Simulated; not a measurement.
**Worked sum: formation energy of CsCaH3 (perovskite) from the elements**

Consider the formation energy of CsCaH3 (perovskite) from the elements. Reaction: Cs (bcc) + Ca (fcc) + 3/2 H2 (gas) → CsCaH3 (perovskite). The sign is products less reactants. The value is per atom of the solid.

CsCaH3 (perovskite), 20 atoms in the cell; this is a structure built by hand that this text hasn't matched to a measured one. The cell is orthorhombic (Pnma), but its relaxed lattice is that of the cubic perovskite to within the noise of the relaxation (a ≈ c ≈ b/√2). Conventional cell: a = 6.5377 Å, b = 9.2440 Å, c = 6.5351 Å, α = 90.00°, β = 90.00°, γ = 90.00°.

Method: PAW, neutral cells at 0 K with nuclei at rest, on structures from PBE. The program runs with its default PAW set. Other levels take these structures. The lattices are those relaxed with PBE, so at other levels the solids can be strained, which adds to the spread. Larger cells are relaxed on a coarser mesh till forces fall under 0.03 eV/Å, which some starts already meet. A dispersion term (D3(BJ), or D4 for r2SCAN) was computed beside these levels and is taken off wherever the name lacks it. The runs are scalar-relativistic, without spin-orbit coupling.

Total energies of the cells in eV, at zero smearing width. They compare only within one column; the weights balance every element.

```tsv
cell	atoms	weight	r2SCAN	RPBE
CsCaH3 (perovskite)	20	+1	-30231.92075	-30205.30365
Cs (bcc)	1	−4	-5685.92245	-5680.41341
Ca (fcc)	1	−4	-1821.67356	-1821.20931
H2 (gas)	2	−6	-31.88989	-32.07150
```

r2SCAN: (-30231.92075) − 4 × (-5685.92245) − 4 × (-1821.67356) − 6 × (-31.88989) = -10.197 eV; dividing by 20 atoms gives -0.51 eV/atom.

RPBE: (-30205.30365) − 4 × (-5680.41341) − 4 × (-1821.20931) − 6 × (-32.07150) = -6.384 eV; dividing by 20 atoms gives -0.32 eV/atom.

What follows from the r2SCAN value: A formula unit of CsCaH3 has 5 atoms, so it forms with -0.5099 × 5 = -2.550 eV, or -246.0 kJ/mol at 96.485 kJ/mol per eV.
